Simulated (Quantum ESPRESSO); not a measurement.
# Worked example: self-consistent single point of WSe₂ (P1, 6 atoms in the cell) in Quantum ESPRESSO

Method: PBEsol, GBRV 1.5 ultrasoft (PBESOL) pseudopotentials (plane waves; Quantum ESPRESSO 7.5).

Input:

```fortran
&control
  calculation = 'scf',
  prefix = 'scf',
  outdir = './out',
  pseudo_dir = './',
  tprnfor = .true.,
  tstress = .true.,
/
&system
  ibrav = 0,
  nat = 6,
  ntyp = 2,
  ecutwfc = 40,
  ecutrho = 320,
  occupations = 'fixed',
  nbnd = 30,
/
&electrons
  conv_thr = 1.0d-9,
/
ATOMIC_SPECIES
W    183.8400  w_pbesol_v1.2.uspp.F.UPF
Se    78.9710  se_pbesol_v1.uspp.F.UPF
ATOMIC_POSITIONS alat
W     0.480133000    0.276658770    3.110219183
W    -0.024229000    0.592129339    1.028051737
Se    0.052657500    0.571692004    3.611902009
Se    0.495574500    0.292268880    0.518370554
Se    0.507352500    0.264308381    1.515575029
Se   -0.011488000    0.601018225    2.629266711
K_POINTS automatic
5 5 1  0 0 0
CELL_PARAMETERS angstrom
   3.319930000     0.000000000     0.000000000
  -1.659965000     2.875144000     0.000000000
   0.000000000     0.000000000    13.737190000
```

Output (repeated stretches shortened):

```
     G-vector sticks info
     --------------------
     sticks:   dense  smooth     PW     G-vecs:    dense   smooth      PW
     Sum         859     433    121                85389    30237    4893

     bravais-lattice index     =            0
     lattice parameter (alat)  =       6.2738  a.u.
     unit-cell volume          =     884.8773 (a.u.)^3
     number of atoms/cell      =            6
     number of atomic types    =            2
     number of electrons       =        52.00
     number of Kohn-Sham states=           30
     kinetic-energy cutoff     =      40.0000  Ry
     charge density cutoff     =     320.0000  Ry
     scf convergence threshold =      1.0E-09
     mixing beta               =       0.7000
     number of iterations used =            8  plain     mixing
     Exchange-correlation= SLA  PW   PSX  PSC
                           (   1   4  10   8   0   0   0)

     crystal axes: (cart. coord. in units of alat)
               a(1) = (   1.000000   0.000000   0.000000 )
               a(2) = (  -0.500000   0.866025   0.000000 )
               a(3) = (   0.000000   0.000000   4.137795 )

     reciprocal axes: (cart. coord. in units 2 pi/alat)
               b(1) = (  1.000000  0.577350 -0.000000 )
               b(2) = (  0.000000  1.154700  0.000000 )
               b(3) = (  0.000000 -0.000000  0.241675 )

     ./w_pbesol_v1.2.uspp.F.UPF
     Pseudo is Ultrasoft + core correction, Zval = 14.0
     Using radial grid of  923 points,  8 beta functions with:
     Q(r) pseudized with  6 coefficients,  rinner =    1.350   1.350   1.350
                                                       1.350   1.350   1.350
                                                       1.350

     ./se_pbesol_v1.uspp.F.UPF
     Pseudo is Ultrasoft + core correction, Zval =  6.0
     Using radial grid of  877 points,  6 beta functions with:
     Q(r) pseudized with  8 coefficients,  rinner =    1.300   1.300   1.300
                                                       1.300   1.300

     atomic species   valence    mass     pseudopotential
     W                14.00   183.84000     W ( 1.00)
     Se                6.00    78.97100     Se( 1.00)

     No symmetry found

   Cartesian axes

     site n.     atom                  positions (alat units)
         1        W      tau(   1) = (   0.4801330   0.2766588   3.1102192  )
         2        W      tau(   2) = (  -0.0242290   0.5921293   1.0280517  )
         3        Se     tau(   3) = (   0.0526575   0.5716920   3.6119020  )
         4        Se     tau(   4) = (   0.4955745   0.2922689   0.5183706  )
         5        Se     tau(   5) = (   0.5073525   0.2643084   1.5155750  )
         6        Se     tau(   6) = (  -0.0114880   0.6010182   2.6292667  )

     number of k points=    13
                       cart. coord. in units 2pi/alat
        k(    1) = (   0.0000000   0.0000000   0.0000000), wk =   0.0800000
        k(    2) = (   0.0000000   0.2309401   0.0000000), wk =   0.1600000
        k(    3) = (   0.0000000   0.4618802   0.0000000), wk =   0.1600000
   [... 10 lines left out ...]

     Dense  grid:    85389 G-vectors     FFT dimensions: (  36,  36, 150)

     Smooth grid:    30237 G-vectors     FFT dimensions: (  25,  25, 108)

     Initial potential from superposition of free atoms

     starting charge      51.7991, renormalised to      52.0000

     negative rho (up, down):  1.243E-01 0.000E+00

     Self-consistent Calculation

     iteration #  1     ecut=    40.00 Ry     beta= 0.70
     Davidson diagonalization with overlap
     ethr =  1.00E-02,  avg # of iterations =  2.0

     Threshold (ethr) on eigenvalues was too large:
     Diagonalizing with lowered threshold

     Davidson diagonalization with overlap
     ethr =  2.41E-04,  avg # of iterations =  1.8

     negative rho (up, down):  1.278E-01 0.000E+00

     total energy              =    -491.47255262 Ry
     estimated scf accuracy    <       0.14405418 Ry

     iteration #  2     ecut=    40.00 Ry     beta= 0.70
     Davidson diagonalization with overlap
     ethr =  2.77E-04,  avg # of iterations =  2.4

     negative rho (up, down):  1.287E-01 0.000E+00

     total energy              =    -491.46111738 Ry
     estimated scf accuracy    <       0.15253116 Ry

     iteration #  3     ecut=    40.00 Ry     beta= 0.70
     Davidson diagonalization with overlap
     ethr =  2.77E-04,  avg # of iterations =  3.5

     negative rho (up, down):  1.296E-01 0.000E+00

     total energy              =    -491.47261169 Ry
     estimated scf accuracy    <       0.30138089 Ry

   [... 9 blocks of this kind left out ...]

     iteration # 13     ecut=    40.00 Ry     beta= 0.70
     Davidson diagonalization with overlap
     ethr =  4.04E-10,  avg # of iterations =  2.4

     negative rho (up, down):  1.302E-01 0.000E+00

     total energy              =    -491.51286881 Ry
     estimated scf accuracy    <          4.3E-09 Ry

     iteration # 14     ecut=    40.00 Ry     beta= 0.70
     Davidson diagonalization with overlap
     ethr =  8.28E-12,  avg # of iterations =  5.8

     negative rho (up, down):  1.302E-01 0.000E+00

     End of self-consistent calculation

          k = 0.0000 0.0000 0.0000 (  3773 PWs)   bands (ev):

   -64.5358 -64.5325 -28.7902 -28.7692 -28.6974 -28.6761 -28.6516 -28.6407
    -5.4347  -5.2797  -4.0867  -3.8971   2.9541   3.5778   6.5050   6.7564
     6.9329   7.0659   7.1339   7.4573   7.7444   8.3154   8.7123   8.7618
     8.9563   9.7238  11.5527  11.8134  12.2677  12.3225

          k = 0.0000 0.2309 0.0000 (  3783 PWs)   bands (ev):

   -64.5326 -64.5293 -28.7894 -28.7581 -28.7544 -28.7455 -28.6758 -28.6614
    -4.8604  -4.7121  -3.8307  -3.6674   3.6617   4.2659   5.4765   5.6067
     5.8417   6.2774   7.2730   7.4607   7.5456   7.7021   7.9611   8.4723
     8.7153   8.8493  11.1589  11.6254  11.8776  12.1244

   [... 11 blocks of this kind left out ...]

     highest occupied, lowest unoccupied level (ev):     9.7238   10.8854

!    total energy              =    -491.51286882 Ry
     estimated scf accuracy    <          7.7E-11 Ry

     The total energy is the sum of the following terms:
     one-electron contribution =    -207.09168903 Ry
     hartree contribution      =     122.61384172 Ry
     xc contribution           =    -199.86120742 Ry
     ewald contribution        =    -207.17381409 Ry

     convergence has been achieved in  14 iterations

     negative rho (up, down):  1.302E-01 0.000E+00

     Forces acting on atoms (cartesian axes, Ry/au):

     atom    1 type  1   force =     0.09581338    0.04903335    0.02522752
     atom    2 type  1   force =     0.05733614   -0.06359880   -0.05051112
     atom    3 type  2   force =    -0.08141528    0.00454362    0.02274101
     atom    4 type  2   force =    -0.02304905    0.01251916    0.01545941
     atom    5 type  2   force =    -0.03401077    0.05098888    0.03509750
     atom    6 type  2   force =    -0.01467443   -0.05348621   -0.04801431

     Total force =     0.201414     Total SCF correction =     0.000050

     negative rho (up, down):  1.302E-01 0.000E+00
          total   stress  (Ry/bohr**3)                   (kbar)     P=       -4.28
  -0.00027354  -0.00002492  -0.00026987          -40.24       -3.67      -39.70
  -0.00002492  -0.00003909   0.00032654           -3.67       -5.75       48.04
  -0.00026987   0.00032654   0.00022534          -39.70       48.04       33.15

   JOB DONE.
```

The run converged in 14 iterations.

The starting cell comes from a database of computed structures (which also holds hypothetical and non-ambient phases and stackings), without a prior relaxation at this level. Its atoms were displaced at random from the sites of space group no. 194. Spin-orbit coupling is off. Forces in this geometry exceed 1 eV/Å.

Cost on one core of a shared machine: roughly 2 min.
